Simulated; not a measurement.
Start of a relaxation of (SiC)7/(GaN)7 zinc blende (110) superlattice on GaN -2.0% (GaN held in this type, which need not be the stable form):

```yaml
crystal:
  lattice:
    - [3.15201, 0.00000, 0.00000]
    - [0.00000, 4.45756, 0.00000]
    - [0.00000, 0.00000, 22.11451]
  atoms:
    - { symbol: Si, position: [0.00000, 0.00000, 0.00000] }
    - { symbol: C, position: [0.50000, 0.25000, 0.00000] }
    - { symbol: Si, position: [0.50000, 0.50000, 0.06912] }
    - { symbol: C, position: [0.00000, 0.75000, 0.06912] }
    - { symbol: Si, position: [0.00000, 0.00000, 0.13824] }
    - { symbol: C, position: [0.50000, 0.25000, 0.13824] }
    - { symbol: Si, position: [0.50000, 0.50000, 0.20736] }
    - { symbol: C, position: [0.00000, 0.75000, 0.20736] }
    - { symbol: Si, position: [0.00000, 0.00000, 0.27648] }
    - { symbol: C, position: [0.50000, 0.25000, 0.27648] }
    - { symbol: Si, position: [0.50000, 0.50000, 0.34560] }
    - { symbol: C, position: [0.00000, 0.75000, 0.34560] }
    - { symbol: Si, position: [0.00000, 0.00000, 0.41471] }
    - { symbol: C, position: [0.50000, 0.25000, 0.41471] }
    - { symbol: Ga, position: [0.50000, 0.50000, 0.48614] }
    - { symbol: N, position: [0.00000, 0.75000, 0.48614] }
    - { symbol: Ga, position: [0.00000, 0.00000, 0.55988] }
    - { symbol: N, position: [0.50000, 0.25000, 0.55988] }
    - { symbol: Ga, position: [0.50000, 0.50000, 0.63362] }
    - { symbol: N, position: [0.00000, 0.75000, 0.63362] }
    - { symbol: Ga, position: [0.00000, 0.00000, 0.70736] }
    - { symbol: N, position: [0.50000, 0.25000, 0.70736] }
    - { symbol: Ga, position: [0.50000, 0.50000, 0.78110] }
    - { symbol: N, position: [0.00000, 0.75000, 0.78110] }
    - { symbol: Ga, position: [0.00000, 0.00000, 0.85483] }
    - { symbol: N, position: [0.50000, 0.25000, 0.85483] }
    - { symbol: Ga, position: [0.50000, 0.50000, 0.92857] }
    - { symbol: N, position: [0.00000, 0.75000, 0.92857] }
```

These are PBE (plane waves to 420 eV, PAW) values and carry that method's errors. Scalar-relativistic, without spin–orbit coupling. Its k-point mesh 8×6×1, Fermi–Dirac width 0.01 eV.

Held fixed: cell quantities a, b, angles; free forces relaxed under 0.02 eV/Å.

Problem. What does it relax into, and how much energy is released?

Solution. The energy falls by 0.558 eV, and the end has space group Pmm2, which the start had and the run cannot lower.

```yaml
crystal:
  lattice:
    - [3.15201, 0.00000, 0.00000]
    - [0.00000, 4.45756, 0.00000]
    - [0.00000, 0.00000, 22.12536]
  atoms:
    - { symbol: Si, position: [0.00000, 0.99017, 0.99890] }
    - { symbol: C, position: [0.50000, 0.22474, 0.00033] }
    - { symbol: Si, position: [0.50000, 0.48047, 0.06836] }
    - { symbol: C, position: [0.00000, 0.72815, 0.06724] }
    - { symbol: Si, position: [0.00000, 0.98101, 0.13753] }
    - { symbol: C, position: [0.50000, 0.22916, 0.13794] }
    - { symbol: Si, position: [0.50000, 0.48016, 0.20736] }
    - { symbol: C, position: [0.00000, 0.72865, 0.20736] }
    - { symbol: Si, position: [0.00000, 0.98101, 0.27718] }
    - { symbol: C, position: [0.50000, 0.22916, 0.27678] }
    - { symbol: Si, position: [0.50000, 0.48047, 0.34635] }
    - { symbol: C, position: [0.00000, 0.72815, 0.34748] }
    - { symbol: Si, position: [0.00000, 0.99017, 0.41581] }
    - { symbol: C, position: [0.50000, 0.22474, 0.41439] }
    - { symbol: Ga, position: [0.50000, 0.50324, 0.48542] }
    - { symbol: N, position: [0.00000, 0.77490, 0.48499] }
    - { symbol: Ga, position: [0.00000, 0.01882, 0.55998] }
    - { symbol: N, position: [0.50000, 0.27439, 0.56103] }
    - { symbol: Ga, position: [0.50000, 0.51923, 0.63398] }
    - { symbol: N, position: [0.00000, 0.77435, 0.63358] }
    - { symbol: Ga, position: [0.00000, 0.01958, 0.70736] }
    - { symbol: N, position: [0.50000, 0.27434, 0.70736] }
    - { symbol: Ga, position: [0.50000, 0.51923, 0.78074] }
    - { symbol: N, position: [0.00000, 0.77435, 0.78113] }
    - { symbol: Ga, position: [0.00000, 0.01882, 0.85473] }
    - { symbol: N, position: [0.50000, 0.27439, 0.85369] }
    - { symbol: Ga, position: [0.50000, 0.50324, 0.92929] }
    - { symbol: N, position: [0.00000, 0.77490, 0.92973] }
```
